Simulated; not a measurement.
Consider this model of amorphous Si24O48Mo.

```xyz
73
Lattice="10.3371 0.0000 0.0000 0.0000 10.3371 0.0000 0.0000 0.0000 10.3371" Properties=species:S:1:pos:R:3 pbc="T T T"
Si     7.2619     3.7479     1.9049
Si     4.5527     0.5797     0.2756
Si     8.0823     4.5564     6.8336
Si     2.7113     1.8675     8.6138
Si     0.3811     2.2149     3.1555
Si     7.5243     3.3105     9.4435
Si     5.2626     7.4249     3.8002
Si    10.0797    10.0542     1.4013
Si     1.8935     2.6910     5.9393
Si     2.1633     4.8052     9.5742
Si     9.2575     1.9559     5.7942
Si     1.1185     5.0644     2.1220
Si     7.5720     0.2730     9.8618
Si     6.3928     5.7314     2.7339
Si     5.3329     1.8132     3.0385
Si     5.1185     5.1611     9.4100
Si     0.2509     7.8900     3.4978
Si     9.3493     7.2315     6.2381
Si     3.0377     3.6860     3.9338
Si     5.3351     9.9036     5.3246
Si     1.7316     7.2550     7.6454
Si     2.8335     8.3869     5.0048
Si     7.7773     9.7502     7.0403
Si     2.0541     9.5617     9.7495
O      8.6640     0.1226     0.7257
O      0.7066     6.5330     2.6768
O      0.2183     7.7072     7.2220
O      1.1519     5.0820     0.5041
O      8.1883     3.1472     5.9712
O      7.8493     4.9462     2.9104
O      8.0787     8.2252     6.5272
O      2.5855     7.3578     6.2443
O      5.8589     4.6373     1.6189
O      9.7941     8.9529     2.5591
O      0.2194     3.7483     2.6176
O      6.0684     0.0295     0.1057
O      7.9222     9.5961     8.6508
O      3.6613     4.9852    10.1847
O      8.8545     0.5189     6.4300
O      6.6569     5.2361     6.5980
O      5.0404     8.1003     7.8650
O      6.1304     7.3235     2.3675
O      8.1790     3.5361     0.6055
O      0.7725     9.3336     0.3796
O      3.7065     9.6940     5.5206
O      5.9437     3.6932     9.4405
O      1.4445     8.7595     4.2335
O      3.4246     9.7359     0.2969
O      7.6644     1.7267     9.1471
O      3.6709     7.6889     3.7724
O      1.7386     0.5976     8.9084
O      5.5233     5.8241     4.1392
O      4.4858     1.3343     1.7353
O      0.3732     2.4988     6.4067
O      1.8654     2.2944     4.1168
O      0.4775     1.0936     1.9959
O      1.7740     5.7606     8.3064
O      5.9594     8.4949     4.7766
O      2.2352     8.2981     8.7749
O      8.4228     4.1278     8.3838
O      5.5351     0.6719     4.1485
O      4.4724     3.0219     3.7508
O      9.5870     7.4016     4.6453
O      2.8983     1.9447     6.9597
O      2.6190     4.1030     5.4740
O      9.5667     1.7625     4.1899
O      4.1204     1.5971     9.3904
O      2.6053     4.6886     2.7664
O      6.2911    10.2986     6.5792
O      9.2407     5.6199     6.4150
O      6.8237     2.3475     2.6123
O      1.9896     3.2508     9.0733
Mo     5.8001     6.5838     7.7298
```

Method: PBE, scalar-relativistic without spin-orbit coupling (plane waves to 420 eV, PAW). The run is spin-unpolarised, so any magnetic moment at the under-coordinated Mo, and its effect on the bonds there, is left out. The usual formal charges leave 6 electrons over, so the level spacing at the Fermi energy parts defect or band states and needn't be the band gap.

Preparation: random packing, a CHGNet melt and quench, and a DFT relaxation. O atoms were pushed apart under 1.9 Å during the dynamics, to hinder bonds among them. The hot cell started wider than the set density and was brought back towards it in steps. It is the lowest in DFT energy of 2 quenches. It is a model cell: composition and starting density were chosen by hand, and all elements were melted together. No dispersion term was used. Its density started from a set value of 2.31 and ended at 2.31 g/cm³. The simulated quench (nominally 400 K/ps over its main leg) is rapid and tends to freeze in more defects than a deposited or slowly cooled glass has. Values belong to this one cell and scatter from quench to quench. The volume was held where the preparation left it, at a PBE pressure of 0.9 GPa. Stress components on the final sampling reach 1.2 GPa. On a 2×2×2 Γ-centred mesh force components of up to 0.20 eV/Å stay, since the relaxation ran on the zone centre alone.

Bonds are counted up to Si-Si 2.60 Å, Si-O 2.00 Å, Si-Mo 2.74 Å, O-O 1.58 Å, O-Mo 2.42 Å, Mo-Mo 3.04 Å. Two cations that share two anions don't count as bonded, nor two that share one unless they lie closer than Si-Si 2.38 Å, Si-Mo 2.66 Å, Mo-Mo 2.95 Å.

Task: Give the coordination numbers, mean bond lengths and angles.

Result: 
The mean coordination of Si by anions is 3.92 (1 with 2, 23 with 4); 1 close contacts or bonds to cations besides and the mean coordination of O comes out as 2.00 (1 with 1, 46 with 2, 1 with 3). The mean coordination of Mo by anions comes out as 2.00 (1 with 2); 1 close contacts or bonds to cations besides, the mean Si-O bond is 1.641 Å (spread 0.039 Å, 94 counted) and the mean O-Mo bond is 1.829 Å (spread 0.128 Å, 2 counted). The bond angle at Si is mean 109.6°, spread 6.5° and the bond angle at O is mean 132.2°, spread 19.1°.

Task: Which atoms depart from the most common coordination of their element?

Result: Si16 has 3 (O38 1.66 Å, O46 1.68 Å, Mo73 2.30 Å); O41 has 1 (Mo73 1.70 Å); O55 has 3 (Si5 1.77 Å, Si19 1.83 Å, Si9 1.87 Å).

Task: List the pairs of like atoms that count as bonded by the rules above.

Result: There are none by these rules.
